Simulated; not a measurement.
**PbTiO3: pressure series**

Start from PbTiO3 (space group P4mm, No. 99; a = 3.8419 Å, c = 4.4871 Å).

Cell and atoms are relaxed at each pressure.

All numbers come from r2SCAN, scalar-relativistic without spin-orbit coupling.

For the base:

The band gap comes out as 2.15 eV.

### Question
The aim is a band gap between 1.49 eV and 1.61 eV. Which of these changes reaches it?
A. pressure 3 GPa
B. pressure 15 GPa
C. pressure 50 GPa

### Answer
C, pressure 50 GPa. It gives 1.53 eV; pressure 3 GPa gives 2.02 eV; pressure 15 GPa gives 1.84 eV. Changes not listed may reach it too

With Pb present, leaving out spin-orbit coupling can change the band edges. Load acts through the strain it causes; cell and atoms are relaxed under it. No phonon test of stability was made. Competing high-pressure phases were not computed. All final runs are without spin polarisation. Along this pressure series the structure jumps between pressure 30 GPa and pressure 50 GPa; cells beyond that are another form of it.
